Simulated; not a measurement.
A structure of Pb-slab on MoTe2 (a run towards one local minimum of the spacing) (MoTe2 trigonal-prismatic (1H); facing atoms over hollows or bridges; layers strained to one cell) off equilibrium:

```
CELL_PARAMETERS angstrom
      3.50361     0.00000     0.00000
     -1.75181     3.03422     0.00000
      0.00000     0.00000    33.11100
ATOMIC_POSITIONS crystal
  Te 0.66667 0.33333 0.27181
  Mo 0.33333 0.66667 0.32648
  Te 0.66667 0.33333 0.38114
  Pb 0.00000 0.00000 0.46873
  Pb 0.66667 0.33333 0.55521
  Pb 0.33333 0.66667 0.64170
  Pb 0.00000 0.00000 0.72819
```

The numbers are results of PBE (plane waves to 420 eV, PAW), not measurements. Spin–orbit coupling is left out; the runs are not spin-polarised. Its k-point mesh 15×15×1, Fermi–Dirac width 0.05 eV. A dipole correction is on.

Problem. What forces act on the atoms (eV/Å, in the order given)?

Solution. 
```tsv
atom	Fx	Fy	Fz
Te1	0.000	0.000	-0.227
Mo2	0.000	0.000	-0.251
Te3	0.000	0.000	0.049
Pb4	0.000	0.000	0.354
Pb5	0.000	0.000	-0.150
Pb6	0.000	0.000	0.206
Pb7	0.000	0.000	0.019
```
